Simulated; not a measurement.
Ge (diamond structure), {100} plane, cut in the gap of 1.44 Å, slip along <100>. One fault in a tilted cell, atoms relaxed along the normal alone, height held. The relaxation kept the symmetry of its start, so a lower minimum of less symmetry isn't excluded. Γ-centred 7×7×2 mesh, Fermi-Dirac smearing of 0.05 eV. On the geometry relaxed with PBE (plane waves, PAW), PBE's highest fault energy of the shifts 1/6, 1/3, 1/2 and 2/3 is 2.23 J/m². Scalar-relativistic, no spin-orbit coupling.

What does r2SCAN give on the same geometry, and which way does PBE differ? What does the single point cost against one with a GGA (PBEsol)?

2.54 J/m²: PBE lies below it by 12 %. The others differ from it by -18 % (LDA), -16 % (PBEsol). A single point costs under twice PBEsol's. r2SCAN is a yardstick, not the exact value, and runs at PBE's lattice, where the bulk stands at -4.4 GPa in LDA, -2.7 GPa in PBEsol, -2.8 GPa in r2SCAN.
